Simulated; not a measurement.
## A short convergence ladder for Ta2Si (I4/mcm, 6 atoms in the cell)

```
CELL_PARAMETERS angstrom
     -3.07850     3.07850     2.51607
      3.07850    -3.07850     2.51607
      3.07850     3.07850    -2.51607
ATOMIC_POSITIONS crystal
  Ta 0.66359 0.83641 0.50000
  Ta 0.33641 0.16359 0.50000
  Ta 0.83641 0.33641 0.17282
  Ta 0.16359 0.66359 0.82718
  Si 0.25000 0.25000 0.00000
  Si 0.75000 0.75000 0.00000
```

Base method: LDA (PW92), default PAW files made with PBE (plane waves).

Base settings: basis.ecutwfc = 420 eV; kpoints.mp_grid.grid = 9 9 9; hamiltonian.xc = lda; hamiltonian.pseudopotentials = {kind: paw} (the program's default PAW files); scf.occupations.method = gaussian; scf.occupations.width = 0.1 eV.

Core times come from one kind of shared machine, to one figure; runs under 30 s give none.

**The force threshold of a relaxation**

On Ta2Si (Fmm2, 6 atoms in the cell): one atom moved by 0.15 angstrom.

In this ladder: relax = atoms.

The mesh stays at the base's, so the ladder's end is converged at best in this setting alone.

Only quantities that move along the ladder and can be compared are tabulated.

```tsv
relax.f_tol	largest force left (eV/Å)	relaxation steps	core time / last (rough)
0.2 eV/Å	0.0484	4	0.8
0.05 eV/Å	0.0497	4	0.8
0.02 eV/Å	0.0005	5	1.0
0.001 eV/Å	0.0009	6	1
```

Coarsest relax.f_tol that holds the largest force left within 0.02 eV/Å of the last step, with all finer ones: 0.02 eV/Å; the step before is off by 0.049 eV/Å.

On the base run: the starting cell comes from a database of computed structures (which also holds hypothetical and non-ambient phases and stackings), without a prior relaxation at this level. Its lattice was rescaled by up to half a per cent. Spin polarisation is off. In the base run, with a pressure of about -6 GPa the cell is away from its equilibrium volume at this level.

Keys are those of the program.
